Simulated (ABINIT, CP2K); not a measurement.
An ABINIT input for a self-consistent single point of P2Pd (P1, 6 atoms in the cell) (DFT, LDA (PW92), plane waves, PAW (JTH v2.0 LDA PAW)):

```
# P2Pd, JTH v2.0 LDA PAW
pp_dirpath "./"
pseudos "P.LDA_PW-JTH.xml, Pd.LDA_PW-JTH.xml"
acell 3*1.0 Angstrom
rprim
         3.4450050000   -2.9287250000    0.0000000000
         3.4450050000    2.9287250000    0.0000000000
        -3.0907670000    0.0000000000    5.0035190000
natom 6
ntypat 2
znucl 15 46
typat 1 1 1 1 2 2
xcart
         0.2274556359    0.6895800162    1.7738325453
         3.5514578234   -0.6991130160    3.3248083544
         5.1106841979    0.8312278008    0.8726937699
        -1.4231044989   -0.7239515328    4.1943699214
         3.6603766445    1.4093317572    2.4167897403
        -1.2745208579    1.4216529033    4.9298221686
      Angstrom
ecut 24
pawecutdg 48
pawxcdev 0
occopt 3
tsmear 0.01 eV
nband 36
kptopt 1
ngkpt 4 4 4
nshiftk 1
shiftk 0 0 0
nstep 100
tolvrs 1.0e-10
prtwf 0
prtden 0
prtvol 1
enunit 2
```

Translate this input to CP2K.

One input that does it (others would too):

```
&GLOBAL
  PROJECT run
  RUN_TYPE ENERGY_FORCE
  PRINT_LEVEL MEDIUM
&END GLOBAL
&FORCE_EVAL
  METHOD Quickstep
  STRESS_TENSOR ANALYTICAL
  &DFT
    BASIS_SET_FILE_NAME BASIS_MOLOPT
    POTENTIAL_FILE_NAME GTH_POTENTIALS
    &QS
      METHOD GPW
      EPS_DEFAULT 1E-10
    &END QS
    &MGRID
      CUTOFF 500
      REL_CUTOFF 50
      NGRIDS 5
    &END MGRID
    &SCF
      SCF_GUESS ATOMIC
      EPS_SCF 1E-6
      MAX_SCF 100
      ADDED_MOS 10
      &DIAGONALIZATION
        ALGORITHM STANDARD
      &END DIAGONALIZATION
      &MIXING
        METHOD BROYDEN_MIXING
        ALPHA 0.4
        NBUFFER 12
        BETA 1.5
      &END MIXING
      &SMEAR ON
        METHOD FERMI_DIRAC
        ELECTRONIC_TEMPERATURE [K] 116.05
      &END SMEAR
    &END SCF
    &KPOINTS
      SCHEME MONKHORST-PACK 4 4 4
      GAMMA_CENTERED T
    &END KPOINTS
    &XC
      &XC_FUNCTIONAL PADE
      &END XC_FUNCTIONAL
    &END XC
    &PRINT
      &MO
        EIGENVALUES T
        OCCUPATION_NUMBERS T
        NDIGITS 8
        FILENAME mo
        &EACH
          QS_SCF 0
        &END EACH
        ADD_LAST NUMERIC
      &END MO
      &MULLIKEN ON
      &END MULLIKEN
    &END PRINT
  &END DFT
  &SUBSYS
    &CELL
      A 4.52166900 0.00000000 0.00000000
      B 0.72774700 4.46272100 0.00000000
      C -2.35481800 -2.00191700 5.00351900
      PERIODIC XYZ
    &END CELL
    &COORD
      SCALED
      P        0.07431700     0.30977100     0.35451700
      P        0.93288800     0.69417900     0.66449400
      P        0.67808400     0.96190300     0.17441600
      P        0.29309200     0.04590200     0.83828400
      Pd       0.50732900    -0.01146100     0.48301800
      Pd       0.01429000     0.49970700    -0.01472900
    &END COORD
    &KIND P
      BASIS_SET DZVP-MOLOPT-SR-GTH-q5
      POTENTIAL GTH-PADE-q5
    &END KIND
    &KIND Pd
      BASIS_SET DZVP-MOLOPT-SR-GTH-q18
      POTENTIAL GTH-PADE-q18
    &END KIND
  &END SUBSYS
  &PRINT
    &FORCES ON
    &END FORCES
    &STRESS_TENSOR ON
    &END STRESS_TENSOR
  &END PRINT
&END FORCE_EVAL
```

Basis settings and potentials, where a program has them, do not carry over. This input uses DFT LDA (Pade form), GPW, DZVP-MOLOPT-SR-GTH basis, GTH-PADE potentials (GTH_POTENTIALS). LDA parametrisations can differ slightly between programs.

The starting cell comes from a database of computed structures (which also holds hypothetical and non-ambient phases and stackings), without a prior relaxation at this level. Its atoms were displaced at random from the sites of space group no. 15.
